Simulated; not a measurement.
The reference is BeTe in the zinc blende structure (space group F-43m, No. 216; a = 5.6638 Å). Axes: x, y, z lie along the cube axes.

Calculations: PBE (PAW, spin-orbit coupling left out), earlier PAW set.

Strains are applied to the cell and any free atomic positions relax; under biaxial strain the out-of-plane vector relaxes too.

One change was made to it. Results:

```json
[
 {"quantity": "shortest interatomic distance", "base": "4.635 bohr", "after": "4.613 bohr"},
 {"quantity": "band gap", "base": "2.03 eV", "after": "1.88 eV"},
 {"quantity": "smallest direct gap", "base": "3.64 eV", "after": "3.36 eV"}
]
```

**Question.** Name the change that was made.
(A) tensor shear ε_yz = −3.37 %
(B) uniaxial strain ε_xx = +5.09 %
(C) biaxial strain −2.42 %, plane normal [001], relaxed out of plane
(D) tensor shear ε_xz = +1.33 %

**Answer.** D, tensor shear ε_xz = +1.33 %. For comparison, the band gap in the other runs: tensor shear ε_yz = −3.37 % gives 1.54 eV; biaxial strain −2.42 %, plane normal [001], relaxed out of plane gives 1.78 eV; uniaxial strain ε_xx = +5.09 % gives 1.95 eV.

Spin-orbit coupling, missing from the scalar runs, can matter with Te. No phonon test of stability was made.
